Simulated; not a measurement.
Migration barriers of interstitials in metallic hosts: PBE bands (plane waves to 420 eV, PAW, climbing-image NEB) beside r2SCAN single points (500 eV) at the PBE geometries. Forward barriers of single hops from the lowest site run, static nuclei, no finite-size correction. The rows are a random draw from the bands that converged and passed our checks of state and shape. Saddle orders were checked for a part of the study's bands only and are not shown. Spin-orbit coupling is left out.

| Defect | Route | Hop (Å), direction in the unit cell | End over start, densest mesh run (eV) | Cell and PBE mesh | r2SCAN k-points | PBE (eV) | r2SCAN (eV) |
|---|---|---|---|---|---|---|---|
| interstitial B in hcp Ru, charge 0 | B moves farthest | 2.72 along (0.00, 1.00, 0.00) | 0.00 | 36 sites, 2×2×2 shifted along c | same mesh | 1.83 | 1.74 |
| interstitial C in bcc Mo, charge 0 | C moves farthest | 1.58 along (0.00, 0.00, -0.50) | 0.00 | 36 sites, 2×2×3 shifted | same mesh | 1.16 | … |
| interstitial O in bcc Nb, charge 0 | O moves farthest | 1.65 along (0.00, 0.00, -0.50) | 0.00 | 36 sites, 2×2×3 shifted | same mesh | 0.91 | 1.02 |
| interstitial B in bcc W, charge 0 | B moves farthest | 1.59 along (0.00, 0.00, -0.50) | 0.00 | 36 sites, 2×2×3 shifted | same mesh | 1.69 | … |
| interstitial O in fcc Al, charge 0 | O moves farthest | 2.02 along (0.00, 0.00, -0.50) | 0.00 | 32 sites, 3×3×3 shifted | same mesh | 1.00 | 1.18 |
| interstitial Si in hcp Ru, charge 0 | Si moves farthest | 2.14 along (0.00, 0.00, 0.50) | 0.00 | 36 sites, 2×2×2 shifted along c | same mesh | 1.36 | 1.32 |
| interstitial C in bcc W, charge 0 | C moves farthest | 1.59 along (0.00, 0.00, -0.50) | 0.00 | 36 sites, 2×2×3 shifted | same mesh | 1.54 | 1.58 |
| interstitial P in hcp Ru, charge 0 | P moves farthest | 2.14 along (0.00, 0.00, -0.50) | 0.00 | 36 sites, 2×2×2 shifted along c | same mesh | 1.50 | 1.49 |

Problem. Fill in the missing entries.

Solution. 
- interstitial B in bcc W, charge 0, r2SCAN (eV): 1.76
- interstitial C in bcc Mo, charge 0, r2SCAN (eV): 1.19
